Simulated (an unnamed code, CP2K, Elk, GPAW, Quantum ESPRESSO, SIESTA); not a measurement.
# One structure in several programs: PtAl2 (P1, 3 atoms in the cell)

Self-consistent single point, at a second geometry (atoms moved at random). First geometry:

```
PtAl2
1.0
    0.00000     2.97628     2.97628
    2.97628     0.00000     2.97628
    2.97628     2.97628     0.00000
Al Pt
2 1
Direct
  0.25000   0.25000   0.25000
  0.75000   0.75000   0.75000
  0.00000   0.00000   0.00000
```

Second geometry:
```
PtAl2
1.0
    0.00000     2.97628     2.97628
    2.97628     0.00000     2.97628
    2.97628     2.97628     0.00000
Al Pt
2 1
Cartesian
  1.52329   1.47783   1.50774
  4.49228   4.44467   4.50933
 -0.06303   0.03006  -0.06452
```

Shared settings, as the unnamed code writes them: kpoints.mp_grid.grid = 7 7 7; scf.occupations.method = fermi_dirac; scf.occupations.width = 0.1 eV. Potentials and cutoffs stand in the table.

| code | model | ΔF from the first geometry (meV/atom) | pressure (GPa) | largest force (eV/Å) | cutoff |
|---|---|---|---|---|---|
| GPAW | PBE, GPAW PAW datasets PBE (gpaw-data 1.0.1) | 28.0 | 1.02 | 1.185 | 600 eV |
| Elk | PBE, all-electron FP-LAPW, Elk's shipped species files, default APW+lo basis | 28.8 | – | – | default |
| Quantum ESPRESSO | PBE, PSlibrary ultrasoft (PBE) pseudopotentials | 28.0 | 0.85 | 1.184 | 45 Ry |
| CP2K | PBE, GPW, DZVP-MOLOPT-SR-GTH basis, GTH-PBE potentials (GTH_POTENTIALS) | 28.2 | 0.51 | 1.193 | grid 500 Ry |
| SIESTA | GGA PBE, numerical atomic orbitals DZP, PseudoDojo PBE standard norm-conserving potentials (rewritten from UPF to PSML) | 28.7 | 1.07 | 1.215 | grid 350 Ry |
| unnamed code | PBE, default PAW files | 27.4 | 0.53 | 1.157 | default |

Size of the force on each atom (eV/Å): Sizes of forces hide their directions.

```
code                Al1    Al2    Pt3
----------------  -----  -----  -----
GPAW              0.678  0.534  1.185
Quantum ESPRESSO  0.678  0.533  1.184
CP2K              0.681  0.537  1.193
SIESTA            0.699  0.547  1.215
unnamed           0.662  0.522  1.157
```

A dash marks a value that a program does not give, or that is left out as unsure.

On the unnamed code's run: spin-orbit coupling is off. Spin polarisation is off.

The spread over the programs that give each value: ΔF from the first geometry within 1.4 meV/atom; pressure within 0.56 GPa; largest force within 0.058 eV/Å.

CP2K and SIESTA use small atom-centred bases, whose incompleteness enters pressures, forces and empty levels differently from a plane-wave cutoff. Elk treats all electrons, but the usual bases taken here (sphere radii, linearisation, local orbitals, empty states) were not tested for convergence, so the values are no reference for the others. The unnamed code's pressure is given at a fixed set of plane waves, as the other plane-wave codes print theirs; with its correction for the finite basis it is 0.59 GPa.

The starting cell has typed, rounded lattice constants, without a prior relaxation at this level. Its lattice was rescaled by a random factor within 2.5 % of one. For this run, on top of that: atoms moved at random.

Keys are those of the unnamed code.
